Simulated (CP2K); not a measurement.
## How far to go with the k-point mesh: a (110) slab of BAs (cut from a parent of space group no. 216; 8 atoms in the cell)

```
CELL_PARAMETERS angstrom
      4.76566     0.00000     0.00000
      0.00000     3.36983     0.00000
      0.00000     0.00000    19.05478
ATOMIC_POSITIONS crystal
  As 0.25000 0.75000 0.36736
  As 0.75000 0.25000 0.45578
  As 0.25000 0.75000 0.54422
  As 0.75000 0.25000 0.63264
  B  0.00000 0.75000 0.45578
  B  0.50000 0.25000 0.36736
  B  0.00000 0.75000 0.63264
  B  0.50000 0.25000 0.54422
```

Computed with PBE, GPW, DZVP-MOLOPT-SR-GTH basis, GTH-PBE potentials (GTH_POTENTIALS) run with CP2K.

Base settings: CUTOFF = 400 Ry; REL_CUTOFF = 50 Ry; SMEAR/METHOD = FERMI_DIRAC; ELECTRONIC_TEMPERATURE = 232.09 K; KPOINTS/SCHEME = MONKHORST-PACK 3 3 1; XC_FUNCTIONAL = PBE; As/BASIS_SET = DZVP-MOLOPT-SR-GTH-q5; As/POTENTIAL = GTH-PBE-q5; B/BASIS_SET = DZVP-MOLOPT-SR-GTH-q3; B/POTENTIAL = GTH-PBE-q3.

Moved along: GAMMA_CENTERED.

Only quantities that move along the ladder and can be compared are tabulated.

The starting cell has typed, rounded lattice constants, without a prior relaxation at this level. The slab is cut from that crystal, and its faces are unrelaxed. Its lattice was rescaled by up to half a per cent. Spin polarisation is off, though cut faces can carry moments; the slab shows no gap. Values carry the incompleteness of an atom-centred basis. In the base run, forces exceed 1 eV/Å. Without a gap this mesh is coarse (it stands for a supercell whose shortest in-plane vector is 10 Å).

Steps (KPOINTS/SCHEME): MONKHORST-PACK 2 2 1; MONKHORST-PACK 2 3 1; MONKHORST-PACK 3 3 1; MONKHORST-PACK 3 4 1; MONKHORST-PACK 3 5 1; MONKHORST-PACK 4 5 1; MONKHORST-PACK 5 6 1; MONKHORST-PACK 5 7 1; MONKHORST-PACK 6 8 1; MONKHORST-PACK 7 10 1; MONKHORST-PACK 8 11 1; MONKHORST-PACK 10 13 1; MONKHORST-PACK 11 16 1; MONKHORST-PACK 13 18 1; MONKHORST-PACK 15 21 1; MONKHORST-PACK 18 25 1.

**Question.** What is the coarsest KPOINTS/SCHEME that holds the free energy within 0.5 meV/atom of the last step, with all finer ones?

**Answer.** MONKHORST-PACK 6 8 1; the step before is off by 0.72 meV/atom.

| KPOINTS/SCHEME | free energy less the last step's (meV/atom) | largest difference of a force vector from the last step's (eV/Å) |
|---|---|---|
| MONKHORST-PACK 2 2 1 | 232.39 | 0.325 |
| MONKHORST-PACK 2 3 1 | 65.63 | 0.196 |
| MONKHORST-PACK 3 3 1 | 57.07 | 0.243 |
| MONKHORST-PACK 3 4 1 | 16.97 | 0.060 |
| MONKHORST-PACK 3 5 1 | 6.56 | 0.215 |
| MONKHORST-PACK 4 5 1 | 5.16 | 0.110 |
| MONKHORST-PACK 5 6 1 | 2.05 | 0.023 |
| MONKHORST-PACK 5 7 1 | 0.72 | 0.053 |
| MONKHORST-PACK 6 8 1 | 0.31 | 0.020 |
| MONKHORST-PACK 7 10 1 | 0.11 | 0.020 |
| MONKHORST-PACK 8 11 1 | 0.02 | 0.002 |
| MONKHORST-PACK 10 13 1 | -0.02 | 0.010 |
| MONKHORST-PACK 11 16 1 | -0.02 | 0.008 |
| MONKHORST-PACK 13 18 1 | -0.02 | 0.005 |
| MONKHORST-PACK 15 21 1 | -0.01 | 0.002 |
| MONKHORST-PACK 18 25 1 | 0.00 | 0.000 |
